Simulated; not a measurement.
A run: CsI with a change (strain tensor (xx, yy, zz, yz, xz, xy) = (−1.44, −0.41, −0.73, +0.22, −0.12, +0.16) %); PBE/PAW, spin-orbit coupling left out.

Input:

Input:
```yaml
crystal:
  lattice:
    - [4.5997128196, 0.0074670663, -0.0053669539]
    - [0.0074670663, 4.6477820587, 0.0100338703]
    - [-0.0053669539, 0.0100338703, 4.6328479262]
  atoms:
    - { symbol: Cs, position: [0, 0, 0] }
    - { symbol: I, position: [0.5, 0.5, 0.5] }
basis: { ecutwfc: 420, ecutrho_ratio: 4, xc_grid: 2, fft_grid_basis: typed }
kpoints: { mp_grid: { grid: [7, 7, 7] } }
hamiltonian:
  xc: pbe
  dispersion: none
  pseudopotentials: { kind: paw }
scf: { occupations: { method: fermi_dirac, width: 0.05 }, convergence: { dr2_threshold: 0.0000000002 } }
relax: { f_tol: 0.005, max_steps: 50 }
output: { forces: true, stress: true }
checkpoint: { write: state.ck, write_every: 1000 }
```

Output (explanatory and most iteration lines left out):

```
Relaxation: its limit of steps is 50 (relax.max_steps)
Pseudopotential: Cs, paw, valence charge 9
Pseudopotential: I, paw, valence charge 17
Crystal: 2 atoms, lattice volume = 99.042 Å³
Basis set: ecut = 420 eV, 1935 PW (Γ), exchange–correlation on 64×64×64 points (8 copies of the dense FFT grid, shifted against one another)
Bands: 17, of which v1, the nominal top of the filled ones, is band 13 counted from 1 (12 counted from 0)
Symmetry: 2 space group operations
Space group: P-1 (ITA 2), of the structure as read, at distance tolerance 4.6e-5 Å
k-points: 172 of 343
Functional: x = pbe(κ = 0.804, μ = 0.2195149727645171), c = pbe(β = 0.06672455060314922)
SCF iter   1: F=—  HF=-13186.749551 eV  |F-HF|=—  |Δ(HF+E_count)|=         —  Δρ=3.42e-4  dr2=6.99e-5  ethr=1.77e-3  ⟨swp⟩=8.8  Hψ=17244  notcnv=0
SCF iter   2: F=—  HF=-13186.750506 eV  |F-HF|=—  |Δ(HF+E_count)|=   9.55e-4  Δρ=2.27e-4  dr2=6.00e-5  ethr=2.69e-7  ⟨swp⟩=3.1  Hψ=7837  notcnv=0
SCF 1 converged in 8 iterations: F = -13186.750752 eV  dr2 = 2.13e-11
relax step   1: F+E_penalty+E_count = -13186.75075195 eV  Δ(F+E_penalty+E_count) = +0.000e0 eV  max|allowed force component| = 0.000e0 eV/Å  Δτ_max = 0.0000 Å  (8 SCF iters, accepted)
SCF converged after 8 iterations
Free energy (F): -13186.750752 eV
Internal energy: -13186.750752 eV  (E = F + TS)
E sigma→0 (E₀):  -13186.750752 eV
Fermi energy:    5.589925 eV
--- Forces (eV/Å), atoms counted from 1 ---
  atom   1  Cs     0.00000000     0.00000000     0.00000000
  atom   2  I      0.00000000     0.00000000     0.00000000
--- Stress (GPa, compression-positive) ---
        0.371789      -0.016301       0.011924
       -0.016301       0.191309      -0.021951
        0.011924      -0.021951       0.246890
  P = ⅓ Tr σ = 0.2700 GPa (2.700 kbar)
--- Relaxed structure (1 steps of the walk, 1 accepted, 0 SCFs on fresh bases) ---
  atoms:
    - { symbol: Cs, position: [0.0, 0.0, 0.0] }
    - { symbol: I, position: [0.5, 0.4999999999999999, 0.49999999999999994] }
```

With I present, leaving out spin-orbit coupling can change the band edges. No phonon test of stability was made. The cell was made from CsI in the CsCl type structure (space group Pm-3m, No. 221) by this change: strain tensor (xx, yy, zz, yz, xz, xy) = (−1.44, −0.41, −0.73, +0.22, −0.12, +0.16) %.
